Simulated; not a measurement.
We consider rutile IrO2, described by r²SCAN-D4 (PAW).

Settings: plane-wave cutoff 560 eV, 12×12×18 k mesh (along the axes of the cell as run), Fermi–Dirac smearing 0.05 eV, no spin polarisation, scalar-relativistic PAW data made under PBE.

Computed points:

```
V (Å³/atom)  E − E_lowest (meV/atom)  P (GPa)
-----------  -----------------------  -------
10.131                         16.83    13.28
10.342                          4.05     6.27
10.553                          0.00     0.00
10.764                          3.76    -5.60
10.975                         14.49   -10.60
```

Problem. Estimate the bulk modulus and its pressure derivative from these points.

Solution. V0 = 10.553 Å³/atom, B0 = 296 GPa, B′ = 4.6 (fit to the energies at full precision).

Shape and atoms are relaxed at each volume.

Note: the bulk modulus comes from volumes at which shape and atoms were relaxed.

Spin–orbit coupling is not included.

Static lattice: no zero-point or thermal effects.

Cost on a shared machine: around 30 core-minutes (rough).
